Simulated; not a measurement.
Consider CaSe in the rock salt structure (space group Fm-3m, No. 225; a = 5.9579 Å). Axes: x, y, z lie along the cube axes.

Method: PBE/PAW, scalar-relativistic without spin-orbit coupling.

Now apply this change: the cell is stretched by 2.50 % along z with no lateral relaxation, atoms relaxed at fixed cell.

Q: Predict the stress tensor and what it implies for the stiffness.

A: Stress of the strained cell less that of the base (GPa, compression positive):
```
  -0.47    0.00    0.00
   0.00   -0.47    0.00
   0.00    0.00   -2.23
```

Then −Δσ_ii/ε with ε = 0.0250 gives secant stiffness values (nonlinear terms included at this strain): C33 ≈ 89 GPa, C13 ≈ 19 GPa and C23 ≈ 19 GPa.

As a check, the harmonic strain energy −½ V₀ Δσ:ε is 4.6 meV/atom; the computed energy rise is 4.8 meV/atom.

Whether these cells are dynamically stable was not tested.
